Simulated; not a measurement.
# MgS: alloy series

Take MgS in the rock salt structure (space group Fm-3m, No. 225; a = 5.182 Å) as the base.

The other end (x = 1) is MgO in the rock salt structure (space group Fm-3m, No. 225): 9.36 Å³/atom, gap 4.62 eV (both with PBEsol).

O replaces a fraction x of S; each row is one arrangement (x, atoms in the cell, starting space group or random), fully relaxed.

Levels (PAW): PBEsol (420 eV, without spin-orbit coupling); r2SCAN (500 eV, no SOC); HSE06 (420 eV, no SOC).

Band gaps by level, all at the geometries relaxed with PBEsol:

```
case                           PBEsol   r2SCAN    HSE06
----------------------------  -------  -------  -------
base                          2.73 eV  3.49 eV  3.83 eV
x(O) = 0.25, 8 atoms, I4/mmm  2.90 eV  3.71 eV  4.11 eV
x(O) = 0.333, 6 atoms, P-3m1  1.48 eV  2.25 eV  2.64 eV
x(O) = 0.5, 8 atoms, Pmmn     1.64 eV  2.47 eV  2.86 eV
x(O) = 0.75, 8 atoms, I4/mmm  3.82 eV  4.79 eV  5.43 eV
```

Single points use the geometry relaxed with PBEsol. The hybrid gap comes from the SCF mesh plus the semilocal run's edge points and a few special points and is an upper bound. These are small ordered cells, not random alloys; other orderings at the same x differ. No phonon test of stability was made.
